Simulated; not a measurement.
Base system: MgSe in the rock salt structure (space group Fm-3m, No. 225; a = 5.4496 Å). Axes: x, y, z lie along the cube axes.

The values are results of PBEsol, no spin-orbit coupling, not measurements.

Base values:

- Valence-band top at Γ = 0.00, 0.00, 0.00 eV
- Band gap = 1.78 eV
- Electron mass = 0.49 mₑ along k, 0.23 mₑ across (at X)

The change: compressive biaxial strain of 1.00 % in the plane normal to [001], as in epitaxy on a mismatched substrate; the out-of-plane cell vector and the atoms relax.

Q: What happens to the valence-band top at Γ?

A: The valence-band top at Γ (three highest levels, from the VBM) becomes 0.00, -0.08, -0.08 eV (base: 0.00, 0.00, 0.00 eV).

Q: Estimate the effect on the band gap.

A: The band gap shrinks by 0.05 eV to 1.73 eV.

Q: Predict the new ratio −ε⊥/ε∥.

A: The ratio −ε⊥/ε∥ amounts to 0.55.

Q: What happens to the electron mass?

A: The electron mass changes from 0.49 mₑ along k, 0.23 mₑ across (at X) to 0.48 mₑ along k, 0.24 mₑ across (at X).

Masses are band curvatures over ±0.01 Å⁻¹ around the edge. Along k means along the line from Γ to the band edge. Stability against distortions was not tested.
